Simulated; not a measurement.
Start of a relaxation of PtTe2 on InS (PtTe2 octahedral (1T); InS a predicted or substrate-bound sheet, here free; layers strained to one cell):

```yaml
crystal:
  lattice:
    - [3.87341, 0.00000, 0.00000]
    - [-1.93670, 3.35447, 0.00000]
    - [0.00000, 0.00000, 29.08000]
  atoms:
    - { symbol: S, position: [0.66667, 0.33333, 0.30949] }
    - { symbol: In, position: [0.33333, 0.66667, 0.35041] }
    - { symbol: In, position: [0.33333, 0.66667, 0.44739] }
    - { symbol: S, position: [0.66667, 0.33333, 0.48831] }
    - { symbol: Te, position: [0.00000, 0.00000, 0.59491] }
    - { symbol: Pt, position: [0.33333, 0.66667, 0.64271] }
    - { symbol: Te, position: [0.66667, 0.33333, 0.69051] }
```

Calculation: PBE (plane waves to 420 eV, PAW). No spin–orbit coupling. Its k-point mesh 12×12×1, Fermi–Dirac width 0.05 eV. A dipole correction is on.

Without a dispersion term the force test is met over a range of spacings. Held fixed: the whole cell; free forces relaxed under 0.012 eV/Å.

### Question
What does it relax into, and how much energy is released?

### Answer
The energy falls by 0.124 eV, and the end has space group P3m1, which the start had and the run cannot lower; the largest move of an atom within the cell is 0.813 Å (Te7).

```yaml
crystal:
  lattice:
    - [3.87341, 0.00000, 0.00000]
    - [-1.93670, 3.35447, 0.00000]
    - [0.00000, 0.00000, 29.08000]
  atoms:
    - { symbol: S, position: [0.66667, 0.33333, 0.29008] }
    - { symbol: In, position: [0.33333, 0.66667, 0.33145] }
    - { symbol: In, position: [0.33333, 0.66667, 0.42861] }
    - { symbol: S, position: [0.66667, 0.33333, 0.47012] }
    - { symbol: Te, position: [0.00000, 0.00000, 0.61719] }
    - { symbol: Pt, position: [0.33333, 0.66667, 0.66782] }
    - { symbol: Te, position: [0.66667, 0.33333, 0.71846] }
```
